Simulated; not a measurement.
CrI3 under a change: two layers a cell, second turned by 180° and shifted by a/√3 one way, start P6_3

The reference is CrI₃ in the BiI3 type structure (space group R-3, No. 148; a = 6.8182 Å, c = 19.4777 Å (hexagonal axes); ferromagnetic; layered, stacked along the Cartesian z axis).

It is then changed as follows: the layers are restacked (two layers a cell, second turned by 180° and shifted by a/√3 one way, start P6_3; a/√3 is a third of the long diagonal of a hexagonal layer's cell, and shifts in brackets are in units of the in-plane vectors) and relaxed.

Level of theory: PBE-D3(BJ) (plane waves to 420 eV, PAW, without spin-orbit coupling). Γ-centred 6×6×3 mesh, Fermi–Dirac width 0.05 eV, for the changed cell.

```tsv
quantity	base	changed	shift
volume per atom	32.67 Å³	35.67 Å³	+2.992 Å³
density	5.50 g/cm³	5.04 g/cm³	-0.46 g/cm³
space group	R-3 (No. 148)	P6_322 (No. 182)	–
shortest interatomic distance	2.711 Å	2.710 Å	-0.001 Å
energy relative to the base (σ→0)	0 meV/atom	+26 meV/atom	+26 meV/atom
band gap	1.08 eV	1.14 eV	+0.06 eV
gap character (in this cell's own zone, which can be folded)	–	indirect, K–Γ (80 % along) → k = (0, 0, 1/3) in the run's primitive reciprocal basis	–
magnetic state	ferromagnetic	ferromagnetic	–
largest site moment	2.92 μB	2.92 μB	0.00 μB
```

Final structure:

```
CELL_PARAMETERS angstrom
      6.81112     0.00000     0.00000
     -3.40556     5.89860     0.00000
      0.00000     0.00000    14.20356
ATOMIC_POSITIONS crystal
  I  0.66654 0.98300 0.13999
  I  0.01700 0.68354 0.13999
  I  0.31646 0.33346 0.13999
  Cr 0.00000 0.00000 0.25000
  Cr 0.33333 0.66667 0.25000
  I  0.01700 0.33346 0.36001
  I  0.66654 0.68354 0.36001
  I  0.31646 0.98300 0.36001
  I  0.33346 0.01700 0.63999
  I  0.98300 0.31646 0.63999
  I  0.68354 0.66654 0.63999
  Cr 0.00000 0.00000 0.75000
  Cr 0.66667 0.33333 0.75000
  I  0.98300 0.66654 0.86001
  I  0.33346 0.31646 0.86001
  I  0.68354 0.01700 0.86001
```

Cost of the whole job for the changed cell (relaxation, final SCF and bands): very roughly 30 core-minutes.

Other magnetic orders, which the real material may have, were not ruled out. Spin-orbit coupling, missing from the scalar runs, can matter with I. No phonon test of stability was made. Labels are those of the standard path for the cell's own space group.

The program is a code for electronic structure.
